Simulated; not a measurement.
This concerns the energy of configuration A over configuration B. The value is E(A) − E(B).

Cell A: a slab of composition Re12 built on Re (hcp, P6₃/mmc) (0001), with 11 atoms on that crystal's sites, 12 atoms, hexagonal cell of 2.78 Å (6.7 Å²), symmetry P3m1 within 0.02 Å, 24.5 Å thick under 16 Å of vacuum, in-plane vectors held at the crystal's; planes from bottom to top: Re × 12, its two faces unlike (dipole correction applied); spin state with PBE: run without spin, k-point mesh 19×19×1.
```
Re
1.0
    2.77647     0.00000     0.00000
    1.38824     2.40449     0.00000
    0.00000     0.00000    40.60149
Re
12
Direct
  0.66667   0.66667   0.19856
  0.00000   0.00000   0.25050
  0.66667   0.66667   0.30744
  0.00000   0.00000   0.36140
  0.66667   0.66667   0.41757
  0.00000   0.00000   0.47206
  0.66667   0.66667   0.52784
  0.00000   0.00000   0.58250
  0.66667   0.66667   0.63830
  0.00000   0.00000   0.69266
  0.66667   0.66667   0.74946
  0.33333   0.33333   0.80171
```

Cell B: a slab of Re (hcp, P6₃/mmc) cut along (0001), 12 atoms, hexagonal cell of 2.78 Å (6.7 Å²), symmetry P-3m1 within 0.02 Å, 24.5 Å thick under 16 Å of vacuum, in-plane vectors held at the crystal's; planes from bottom to top: Re × 12; all atoms within 0.5 Å of the crystal's sites, in a cell too small to show a reconstruction; spin state with PBE: run without spin, k-point mesh 19×19×1.
```xyz
12
Lattice="2.7765 0.0000 0.0000 1.3882 2.4045 0.0000 0.0000 0.0000 40.6015" Properties=species:S:1:pos:R:3 pbc="T T T"
Re     2.7765     1.6030     8.0604
Re     0.0000     0.0000    10.1691
Re     2.7765     1.6030    12.4829
Re     0.0000     0.0000    14.6715
Re     2.7765     1.6030    16.9562
Re     0.0000     0.0000    19.1637
Re     2.7765     1.6030    21.4378
Re     0.0000     0.0000    23.6453
Re     2.7765     1.6030    25.9300
Re     0.0000     0.0000    28.1186
Re     2.7765     1.6030    30.4324
Re     0.0000     0.0000    32.5411
```

Plane-wave PAW calculations with the program, its default PAW set, cutoff 420 eV, 500 eV for r2SCAN. The structures are at rest with PBE, within the held lattices; other levels are single points on them. Neutral cells; Fermi-Dirac smearing of at most 0.10 eV in the solids, energies taken to zero width. The lattices are those relaxed with PBE or held as stated, so at other levels the solids can be strained, which adds to the spread. A dispersion term (D3(BJ), or D4 for r2SCAN) was computed beside these levels and is taken off wherever the name lacks it. Nuclei at rest; no vibrational terms. No structure search was made; lower ones may exist. Spin-orbit coupling is left out. Values are for these cell sizes. Cell A has symmetry P3m1 within 0.02 Å and got no random move, so less symmetric positions, which may lie lower, weren't tried.

Q: Predict the value from PBE.

A: 0.06 eV for A less B, so B lies lower.

Q: What do the other levels give, and how wide is the spread?

A: 
| Functional | value (eV) | less PBE |
|---|---|---|
| r2SCAN | 0.07 | 0.01 |

The levels shown span only 0.01 eV, too little to tell them apart.
